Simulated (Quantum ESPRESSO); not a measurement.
Parameter sweep on Ge₄Ir (P3_121, 15 atoms in the cell)

```yaml
crystal:
  lattice:
    - [6.23473, 0.00000, 0.00000]
    - [-3.11736, 5.39944, 0.00000]
    - [0.00000, 0.00000, 7.79996]
  atoms:
    - { symbol: Ge, position: [0.00000, 0.61598, 0.66667] }
    - { symbol: Ge, position: [0.38402, 0.38402, 0.00000] }
    - { symbol: Ge, position: [0.61598, 0.00000, 0.33333] }
    - { symbol: Ge, position: [0.00000, 0.07452, 0.66667] }
    - { symbol: Ge, position: [0.92548, 0.92548, 0.00000] }
    - { symbol: Ge, position: [0.07452, 0.00000, 0.33333] }
    - { symbol: Ge, position: [0.78043, 0.26152, 0.88278] }
    - { symbol: Ge, position: [0.73848, 0.51891, 0.21611] }
    - { symbol: Ge, position: [0.48109, 0.21957, 0.54945] }
    - { symbol: Ge, position: [0.26152, 0.78043, 0.11722] }
    - { symbol: Ge, position: [0.51891, 0.73848, 0.78389] }
    - { symbol: Ge, position: [0.21957, 0.48109, 0.45055] }
    - { symbol: Ir, position: [0.68300, 0.68300, 0.50000] }
    - { symbol: Ir, position: [0.31700, 0.00000, 0.83333] }
    - { symbol: Ir, position: [0.00000, 0.31700, 0.16667] }
```

Base run A: PBEsol, PSlibrary PAW (PBE) pseudopotentials (Quantum ESPRESSO 7.5), self-consistent single point.

Its settings: ecutwfc = 35 Ry; ecutrho = 350 Ry; occupations = smearing; smearing = cold; degauss = 0.0099958 Ry; input_dft = pbesol; potentials = {Ge: Ge.pbe-n-kjpaw_psl.1.0.0.UPF, Ir: Ir.pbe-n-kjpaw_psl.1.0.0.UPF}; K_POINTS = automatic 5 5 4 0 0 0; conv_thr = 1e-10 Ry.

The starting cell comes from a database of computed structures (which also holds hypothetical and non-ambient phases and stackings), without a prior relaxation at this level. Spin polarisation is off.

The k-mesh stays at 5 5 4 in all runs and was not converged for each width, so changes at narrow smearing may come from the coarse mesh rather than from the smearing itself.

ΔF is the free energy per atom less that of run A. TS is the internal energy less the free energy; with cold smearing it is not a physical entropy term and can be negative.

Run A gave: pressure (GPa) -0.46; largest force (eV/Å) 0.185; TS (meV/atom) 0.1.

Runs:
- B: degauss = 0.000146997 Ry
- C: degauss = 0.000734986 Ry
- D: degauss = 0.0018375 Ry
- E: degauss = 0.0036749 Ry
- F: degauss = 0.0073499 Ry
- G: degauss = 0.011025 Ry
- H: degauss = 0.0147 Ry
- I: degauss = 0.02205 Ry
- J: degauss = 0.036749 Ry
- K: degauss = 0.058799 Ry

Task: What does run C change against A?

Result: The free energy hardly moves (within 1 meV/atom), the pressure moves little (-0.46 to -0.47 GPa) and the largest force goes from 0.185 to 0.205 eV/Å.

Task: What does run K change against A?

Result: The free energy goes up by 14.2 meV/atom, the pressure goes from -0.46 to -0.83 GPa and the largest force goes from 0.185 to 0.206 eV/Å.

Task: What does run D change against A?

Result: The free energy is nearly the same (within 1 meV/atom), the pressure stays at -0.46 GPa and the largest force goes from 0.185 to 0.201 eV/Å.

```csv
run,ΔF (meV/atom),pressure (GPa),largest force (eV/Å),TS (meV/atom)
A,0.00,-0.46,0.185,0.1
B,0.37,-0.46,0.205,0.0
C,0.36,-0.47,0.205,0.0
D,0.33,-0.46,0.201,0.1
E,0.20,-0.45,0.194,0.3
F,0.04,-0.46,0.187,0.1
G,-0.01,-0.46,0.185,0.0
H,0.05,-0.47,0.182,-0.5
I,0.46,-0.49,0.184,-1.6
J,2.8,-0.57,0.196,-10.1
K,14.2,-0.83,0.206,-45.0
```
